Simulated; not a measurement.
Input:

```
CELL_PARAMETERS angstrom
      0.00000     2.52000     2.44440
      2.52000     0.00000     2.44440
      2.52000     2.52000     0.00000
ATOMIC_POSITIONS crystal
  Pb 0.00000 0.00000 0.00000
```

No spin polarisation.

Computed with plane-wave PAW DFT at the PBE level (unnamed code 420 eV), without spin-orbit coupling. Γ-centred 23×23×23 mesh, Fermi–Dirac width 0.1 eV.

What is the computed stress (xx, yy, zz, yz, xz, xy; compression positive)?

(1.2, 1.2, 1.6, 0.0, 0.0, 0.0) GPa.

What is the computed band gap?

Zero.

The cells carry an imposed strain or load. Stability against distortions was not tested. The cell was made from Pb in the fcc (Cu type) structure (space group Fm-3m, No. 225) by this change: uniaxial strain ε_zz = −3.00 %.
